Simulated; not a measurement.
BP (R3m), r2SCAN with spin-orbit coupling, rigid bands: Condition of this run: uniaxial stress along [111] of -28 GPa (compression positive) (the target of the relaxation). band gap 1.01 eV, N_c = 5.12e19 cm⁻³ and N_v = 1.21e19 cm⁻³ at 300 K, direction-averaged conductivity masses of 0.352 mₑ (electrons) and 0.373 mₑ (holes). Take k_BT = 0.02585 eV.

**Question.** What built-in voltage has an abrupt junction with N_A = 1e16 and N_D = 1e18 cm⁻³, all dopants ionised?

**Answer.** V_bi = E_g/e − (k_BT/e) ln(N_c N_v/(N_A N_D)) = 1.01 − 0.02585 × 11.03 = 0.72 V. It follows the computed gap one for one.

**Question.** What thermal injection velocity √(2k_BT/πm) do the direction-averaged masses give?

**Answer.** 9.07e6 cm/s for electrons and 8.81e6 cm/s for holes, a ratio of √(m_h/m_e) = 1.03, for dilute carriers. A real ballistic channel's limit depends on its direction: under this stress, electrons are lighter and holes heavier along [111] than these averages, and the reverse holds across it.

**Question.** Find the intrinsic carrier density and the intrinsic Fermi level.

**Answer.** n_i = √(N_c N_v) exp(−E_g/2k_BT) = 2.49e19 × exp(−1.01/(2 × 0.02585)) = 8.2e10 cm⁻³. The level lies (k_BT/2) ln(N_v/N_c) = -19 meV from mid-gap (positive towards the conduction band). Each 0.1 eV added to the gap lowers n_i by a factor of 6.9.

Rigid, parabolic bands with the computed gap; masses take one relaxation time for all states. Geometry: cell and atoms relaxed with PBEsol.
